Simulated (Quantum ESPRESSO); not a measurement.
**One base run on InN (P6_3mc, 12 atoms in the cell) and variants with one or two settings moved**

```
InN
1.0
    3.42602     0.00000     0.00000
   -1.71301     2.96702     0.00000
    0.00000     0.00000    16.81133
In N
6 6
Direct
  0.00000   0.00000   0.00000
  0.00000   0.00000   0.50000
  0.66667   0.33333   0.83325
  0.33333   0.66667   0.33325
  0.66667   0.33333   0.16650
  0.33333   0.66667   0.66650
  0.00000   0.00000   0.87460
  0.00000   0.00000   0.37460
  0.66667   0.33333   0.70785
  0.33333   0.66667   0.20785
  0.66667   0.33333   0.04150
  0.33333   0.66667   0.54150
```

Base run A: PBE, GBRV 1.5 ultrasoft (PBE) pseudopotentials run with Quantum ESPRESSO, self-consistent single point.

Its settings: ecutwfc = 40 Ry; ecutrho = 200 Ry; occupations = smearing; smearing = gaussian; degauss = 0.0099958 Ry; potentials = {In: in_pbe_v1.4.uspp.F.UPF, N: n_pbe_v1.2.uspp.F.UPF}; K_POINTS = automatic 6 6 1 0 0 0; conv_thr = 1e-10 Ry; mixing_beta = 0.3.

The starting cell was generated: these elements placed on a structure prototype, without a prior relaxation; it need not be a known phase or ordering of this composition. Its lattice was rescaled by a random factor within 2.5 % of one. In the base run, with a pressure of about 18 GPa the cell is away from its equilibrium volume at this level. The run gives no clean gap (levels at the Fermi energy touch, overlap or are partly filled at this smearing), which alone does not show that the compound is a metal. Without a gap this mesh is coarse (it stands for a supercell whose shortest vector is 17 Å).

ΔF is the free energy per atom less that of run A. A dash stands where there is no value to compare (another energy zero or no entropy term, no result, no spin, no clean gap, or a mesh too coarse for one). Total energies depend on the potentials, the functional and any Hubbard or dispersion term, so they are compared only between runs that share all of them.

Run A gave: pressure (GPa) 17.78; largest force (eV/Å) 0.126; k-points 7.

Runs:
- B: vdw_corr: default → grimme-d3; dftd3_version: default → 4; dftd3_threebody: default → true [PBE-D3(BJ) with three-body term]
- C: input_dft: default → vdw-df2 [vdW-DF2]
- D: nbnd: default → 70
- E: K_POINTS: automatic 6 6 1 0 0 0 → automatic 3 3 1 0 0 0
- F: degauss: 0.0099958 Ry → 0.002205 Ry
- G: lattice scaled by 1.03
- H: mixing_beta: 0.3 → 0.9
- I: mixing_ndim: default → 4
- J: conv_thr: 1e-10 Ry → default
- K: nosym: default → true

### Question
What does run J change against A?

### Answer
The free energy is nearly the same (within 1 meV/atom), the pressure goes from 17.78 to 17.60 GPa and the largest force hardly changes (0.126 to 0.124 eV/Å).

### Question
What does run B change against A?

### Answer
The pressure goes from 17.78 to 14.85 GPa and the largest force stays at 0.126 eV/Å.

### Question
What does run G change against A?

### Answer
The free energy goes down by 89.3 meV/atom, the pressure goes from 17.78 to 2.87 GPa and the largest force goes from 0.126 to 0.093 eV/Å.

| run | ΔF (meV/atom) | pressure (GPa) | largest force (eV/Å) | k-points |
|---|---|---|---|---|
| A | 0.00 | 17.78 | 0.126 | 7 |
| B | – | 14.85 | 0.126 | 7 |
| C | – | 27.77 | 0.128 | 7 |
| D | 0.00 | 17.78 | 0.126 | 7 |
| E | 63.3 | 18.30 | 0.145 | 3 |
| F | 0.37 | 17.78 | 0.127 | 7 |
| G | -89.3 | 2.87 | 0.093 | 7 |
| H | 0.00 | 17.78 | 0.126 | 7 |
| I | 0.00 | 17.78 | 0.126 | 7 |
| J | 0.00 | 17.60 | 0.124 | 7 |
| K | 0.00 | 17.78 | 0.126 | 20 |
